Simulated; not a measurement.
**Several settings converged on a (111) slab of Yb (cut from a parent of space group no. 225; 4 atoms in the cell)**

```yaml
crystal:
  lattice:
    - [3.89432, 0.00000, 0.00000]
    - [1.94716, 3.37258, 0.00000]
    - [0.00000, 0.00000, 23.53911]
  atoms:
    - { symbol: Yb, position: [0.00000, 0.00000, 0.29738] }
    - { symbol: Yb, position: [0.33333, 0.33333, 0.43246] }
    - { symbol: Yb, position: [0.66667, 0.66667, 0.56754] }
    - { symbol: Yb, position: [0.00000, 0.00000, 0.70262] }
```

Base method: PBE (plane waves, PAW).

Base settings: basis.ecutwfc = 420 eV; kpoints.mp_grid.grid = 9 9 1; hamiltonian.xc = pbe; hamiltonian.pseudopotentials = {kind: paw} (the program's default PAW files); scf.occupations.method = fermi_dirac; scf.occupations.width = 0.1 eV.

The count of work is k-points × plane waves × bands × iterations; it is no time. 

**The k-point mesh**

Only quantities that move along the ladder and can be compared are tabulated.

```tsv
kpoints.mp_grid.grid	free energy less the last step's (meV/atom)	largest difference of a force vector from the last step's (eV/Å)	count of work / last
2 2 1	-6.83	0.339	0.042
3 3 1	67.93	0.042	0.056
4 4 1	-4.36	0.065	0.075
5 5 1	-7.86	0.032	0.066
6 6 1	5.47	0.017	0.10
7 7 1	1.23	0.017	0.13
8 8 1	-2.75	0.015	0.13
9 9 1	1.08	0.008	0.17
10 10 1	0.22	0.003	0.22
11 11 1	-0.13	0.004	0.25
13 13 1	0.10	0.001	0.35
16 16 1	-0.03	0.001	0.49
18 18 1	-0.01	0.000	0.57
21 21 1	0.00	0.000	0.79
25 25 1	0.00	0.000	1.0
```

Coarsest kpoints.mp_grid.grid that holds the free energy within 1 meV/atom of the last step, with all finer ones: 10 10 1, at 0.22 of the last step's count of work; the step before is off by 1.1 meV/atom.

Coarsest kpoints.mp_grid.grid that holds the forces within 0.01 eV/Å of the last step, with all finer ones: 9 9 1, at 0.17 of the last step's count of work; the step before is off by 0.015 eV/Å.

**The depth of the relaxed slab**

On a (111) slab of Yb (cut from a parent of space group no. 225; 1 atoms in the cell), and deeper slabs.

In this ladder: relax = atoms; relax.f_tol = 0.02 eV/Å.

Surface energy = (E_slab − N e_bulk)/2A, with e_bulk from the bulk crystal on its finest mesh (256 k-points); errors per atom of slab and bulk, whose meshes differ, grow with N.

The mesh stays at the base's, so the ladder's end is converged at best in this setting alone.

Only quantities that move along the ladder and can be compared are tabulated.

| atoms | surface energy (J/m²) | relaxation steps |
|---|---|---|
| 1 | 0.525 | 1 |
| 2 | 0.484 | 5 |
| 3 | 0.484 | 5 |
| 5 | 0.465 | 6 |

Smallest size that holds the surface energy within 0.05 J/m² of the last step, with all finer ones: 2; the step before is off by 0.060 J/m².

On the base run: the starting cell has typed, rounded lattice constants, without a prior relaxation at this level. The slab is cut from that crystal, and its faces are unrelaxed. Its lattice was rescaled by up to half a per cent. Spin polarisation is off.

Keys are those of the program.
